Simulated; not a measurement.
Consider BaF₂ in the fluorite structure (space group Fm-3m, No. 225; a = 6.2464 Å).

(Cell as relaxed with PBE.)

Levels (PAW): PBE (420 eV, scalar-relativistic without spin-orbit coupling); PBEsol (420 eV, no SOC).

Each level relaxes its own structure.

```csv
base,PBE,PBEsol
volume per atom,20.31 Å³,19.27 Å³
lattice parameter a,6.246 Å,6.137 Å
band gap,6.73 eV,6.83 eV
```

Now apply this change: a hydrostatic pressure of 15 GPa.

```tsv
quantity	PBE	PBEsol
valley order (the lowest conduction-band minima on the path, energy above the VBM, named in the base's zone)	Γ 7.51 eV; X along ⟨100⟩ 7.54 eV	___
volume per atom	16.95 Å³	___
smallest direct gap	7.73 eV	___
```

Task: Given the PBE results, estimate those of PBEsol.

Result: 
- valley order (the lowest conduction-band minima on the path, energy above the VBM, named in the base's zone), PBEsol: X along ⟨100⟩ 7.45 eV; Γ 7.47 eV
- volume per atom, PBEsol: 16.35 Å³
- smallest direct gap, PBEsol: 7.60 eV

They order the valleys differently; PBE's volume per atom lies 0.60 Å³ above PBEsol's (3.6 %); PBE's smallest direct gap lies 0.13 eV above PBEsol's. Neither level is exact; PBEsol is the comparison here, not a measurement.

Load acts through the strain it causes; cell and atoms are relaxed under it. No phonon test of stability was made. No other phases were tried under pressure.
